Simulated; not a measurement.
The parent structure is SnTe in the rock salt structure (space group Fm-3m, No. 225).

```
CELL_PARAMETERS angstrom
      0.00000     3.20463     3.20463
      3.20463     0.00000     3.20463
      3.20463     3.20463     0.00000
ATOMIC_POSITIONS crystal
  Sn 0.00000 0.00000 0.00000
  Te 0.50000 0.50000 0.50000
```

Cartesian axes are those of the cell as printed.

Computed with PBE (PAW; 420 eV plane waves; no spin-orbit coupling).

Before the change:

The band gap comes out as 0.05 eV.

Perturbation: tensor shear ε_xy = +1.71 % (engineering shear γ = 0.0342), atoms relaxed at fixed cell.

**Question.** Estimate the effect on the band gap.

**Answer.** The band gap goes from 0.05 eV to zero.

**Question.** Predict the new energy relative to the base.

**Answer.** The energy increases by 2.0 meV/atom.

Spin-orbit coupling, missing from the scalar runs, can matter with Te. The cells carry an imposed strain or load. No phonon test of stability was made. All final runs are without spin polarisation. The zero or small gap of SnTe can change with the level of theory.
